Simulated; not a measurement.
Consider MgS in the rock salt structure (space group Fm-3m, No. 225; a = 5.2297 Å). Axes: x, y, z lie along the cube axes.

Computed with PBE, no spin-orbit coupling.

Strains are applied to the cell and any free atomic positions relax; under biaxial strain the out-of-plane vector relaxes too.

One change was made to it. Results:

```csv
quantity,base,after
"valence-band top at Γ (three highest levels, from the VBM)","0.00, 0.00, 0.00 eV","0.00, 0.00, -0.14 eV"
energy relative to the base (free energy F),0 meV/atom,+6.4 meV/atom
```

Task: Which of these changes matches the shifts?
A) biaxial strain −0.50 %, plane normal [001], relaxed out of plane
B) biaxial strain +2.00 %, plane normal [001], relaxed out of plane
C) biaxial strain −3.00 %, plane normal [001], relaxed out of plane
D) biaxial strain −2.50 %, plane normal [001], relaxed out of plane
E) biaxial strain +3.00 %, plane normal [001], relaxed out of plane

Result: B, biaxial strain +2.00 %, plane normal [001], relaxed out of plane. For comparison, the valence-band top at Γ in the other runs: biaxial strain +3.00 %, plane normal [001], relaxed out of plane gives 0.00, 0.00, -0.22 eV; biaxial strain −3.00 %, plane normal [001], relaxed out of plane gives 0.00, -0.19, -0.19 eV; biaxial strain −0.50 %, plane normal [001], relaxed out of plane gives 0.00, -0.03, -0.03 eV; biaxial strain −2.50 %, plane normal [001], relaxed out of plane gives 0.00, -0.16, -0.16 eV.

The levels and masses belong to the bands next to the band gap. Stability against distortions was not tested.
